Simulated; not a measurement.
```xyz
2
Lattice="0.0442 2.2501 2.2501 2.2501 0.0442 2.2501 2.2501 2.2501 0.0442" Properties=species:S:1:pos:R:3 pbc="T T T"
B      0.0045     0.0045     0.0045
P      1.1317     1.1317     1.1317
```

Computed with PBE with spin-orbit coupling, rigid bands (plane waves, PAW). Condition of this run: biaxial stress in (111) of 12 GPa (compression positive) (the target of the relaxation). Geometry: cell and atoms relaxed with PBEsol, then loaded as said.

Q: What conductivity effective mass do dilute electrons have at 300 K, with the conductivity averaged over directions?

A: 0.35 mₑ. The stress makes it anisotropic: lighter along [111] than in the (111) plane.

Q: Predict the hole conductivity mass (n e² τ/σ) at 300 K, with σ averaged over directions.

A: 0.38 mₑ. Holes are heavier along [111] than in the (111) plane.

Q: And the band gap?

A: 0.98 eV at this level; semilocal functionals usually fall short of the measured gap.

Rigid bands, one relaxation time for all states, no polarons. Geometry: cell and atoms relaxed with PBEsol.
